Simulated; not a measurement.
Start from Mo in the bcc (W type) structure (space group Im-3m, No. 229; a = 3.161 Å; relaxed with 0.1 eV smearing). Axes: x, y, z lie along the cube axes.

All numbers come from PBE, no spin-orbit coupling.

Strains are applied to the cell and any free atomic positions relax.

One change was made to it. Results:

| quantity | base | after |
|---|---|---|
| energy relative to the base (free energy F) | 0 meV/atom | +4.0 meV/atom |
| pressure (mean of the normal stresses, compression positive) | 0.0 GPa | 0.2 GPa |
| shortest interatomic distance | 5.173 bohr | 5.124 bohr |

Task: Which of these changes matches the shifts?
A) tensor shear ε_xy = +1.43 %
B) tensor shear ε_xy = +1.71 %
C) tensor shear ε_xy = +1.14 %

Result: A, tensor shear ε_xy = +1.43 %. For comparison, the energy relative to the base in the other runs: tensor shear ε_xy = +1.14 % gives +2.5 meV/atom; tensor shear ε_xy = +1.71 % gives +5.7 meV/atom.

No phonon test of stability was made. The final runs are not spin-polarised.
